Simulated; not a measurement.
The parent structure is Sb in the A7 type structure (space group R-3m, No. 166; a = 4.328 Å, c = 11.344 Å (hexagonal axes)).

All numbers come from r2SCAN+rVV10, PAW, 500 eV (without spin-orbit coupling).

One change was made to it. Results:

```json
[
 {"quantity": "space group", "base": "R-3m (No. 166)", "after": "R-3m (No. 166)"},
 {"quantity": "shortest interatomic distance", "base": "2.920 Å", "after": "3.169 Å"},
 {"quantity": "band gap", "base": "zero", "after": "zero"}
]
```

Question: What was done to the base?
A) Sb → Te
B) Sb → As
C) Sb → Cr
D) Sb → Fe

Answer: A, Sb → Te. For comparison, the shortest interatomic distance in the other runs: Sb → As gives 2.517 Å; Sb → Fe gives 2.571 Å; Sb → Cr gives 2.419 Å. These are not all A7 bond lengths: only As kept the A7 structure. Te relaxed to a rhombohedral cell with one atom and six equal nearest neighbours, which has the same space group as A7. Cr also ended in a one-atom rhombohedral cell, without moments, and Fe became ferromagnetic fcc.

Magnetic state unchecked against other starts. Swap products start from the parent's structure and symmetry; they can be hypothetical, and stability was not tested. In the Cr run the seeded moments were lost. Whether a small gap is open or closed can change with the level of theory.
